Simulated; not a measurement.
The parent structure is OsO₂ in the rutile structure (space group P4_2/mnm, No. 136; a = 4.455 Å, c = 3.180 Å).

Levels (PAW): PBEsol (420 eV, no spin-orbit coupling); PBEsol+SOC (420 eV, with spin-orbit coupling).

The geometry is relaxed with PBEsol.

| Item | Result |
|---|---|
| PBEsol pressure | 0.0 GPa |

Problem. How does going to PBEsol+SOC change the pressure?

Solution. The pressure goes from zero to 1.7 GPa.

Single points use the geometry relaxed with PBEsol. Differences between runs with and without spin-orbit coupling are approximate. Whether these cells are dynamically stable was not tested. No Hubbard U is applied, and correlation can decide whether such a compound is a metal. The runs without spin-orbit coupling are not spin-polarised.
